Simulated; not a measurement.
Starting structure for NH3 on the 1x1 (10-10) surface of wurtzite ZnO (cut with top plane O + Zn), one in a 2x1 cell, started at the site 'hollow O-O-Zn-Zn-Zn'.

Host crystal: wurtzite ZnO, with a band gap (PBE, scalar-relativistic without spin-orbit coupling).

```
CELL_PARAMETERS angstrom
      6.55898     0.00000     0.00000
      0.00000     5.29379     0.00000
      0.00000     0.00000    28.50000
ATOMIC_POSITIONS crystal
  O  0.25000 0.37743 0.33452
  O  0.75000 0.37743 0.33452
  Zn 0.25000 0.03125 0.34633
  Zn 0.75000 0.03125 0.34633
  O  0.00000 0.87215 0.36753
  O  0.50000 0.87215 0.36753
  Zn 0.00000 0.49479 0.36289
  Zn 0.50000 0.49479 0.36289
  O  0.00000 0.37176 0.43285
  O  0.50000 0.37176 0.43285
  Zn 0.00000 0.99599 0.43628
  Zn 0.50000 0.99599 0.43628
  O  0.25000 0.87015 0.46746
  O  0.75000 0.87015 0.46746
  Zn 0.25000 0.49048 0.46515
  Zn 0.75000 0.49048 0.46515
  O  0.25000 0.37015 0.53254
  O  0.75000 0.37015 0.53254
  Zn 0.25000 0.99048 0.53485
  Zn 0.75000 0.99048 0.53485
  O  0.00000 0.87176 0.56715
  O  0.50000 0.87176 0.56715
  Zn 0.00000 0.49599 0.56372
  Zn 0.50000 0.49599 0.56372
  O  0.00000 0.37215 0.63247
  O  0.50000 0.37215 0.63247
  Zn 0.00000 0.99479 0.63711
  Zn 0.50000 0.99479 0.63711
  O  0.25000 0.87743 0.66548
  O  0.75000 0.87743 0.66548
  Zn 0.25000 0.53125 0.65367
  Zn 0.75000 0.53125 0.65367
  N  0.00000 0.65953 0.71039
  H  0.14331 0.65953 0.72373
  H  0.92834 0.81330 0.72373
  H  0.92834 0.50575 0.72373
```

The numbers are results of PBE with D3(BJ) dispersion (plane waves to 420 eV, PAW), not measurements.

Slab: 36 atoms, 9.4 Å thick at the start under the adsorbate (thin: gaps and levels are the slab's own); k 3x4x1, smearing 0.01 eV, dipole-corrected; 16 atoms held, the rest relaxed; no symmetry held; no spin, no spin-orbit, no U. Held atoms (counted from 1): 1, 2, 3, 4, 5, 6, 7, 8, 9, 10, 11, 12, 13, 14, 15, 16.

Q: Which atoms move most when this structure relaxes, how far, and what energy is gained?

A: the energy falls by 2.16 eV. At the end it is bonded to Zn. In D3-corrected PBE it is, or lies within 0.03 eV of, the lowest of the starts that converged. Moves over a fifth of the largest (Å, atoms counted from 1):

```tsv
atom	Δx	Δy	Δz
H35	1.28	-2.71	0.55
H36	2.11	-2.13	-0.49
N33	1.64	-1.98	0.34
H34	1.52	-1.89	0.56
```

Path of the relaxation:

```
step  E − E_final (eV)
----  ----------------
1                2.157
5                0.763
8                0.507
12               0.390
15               0.301
19               0.103
22               0.007
26               0.000
```
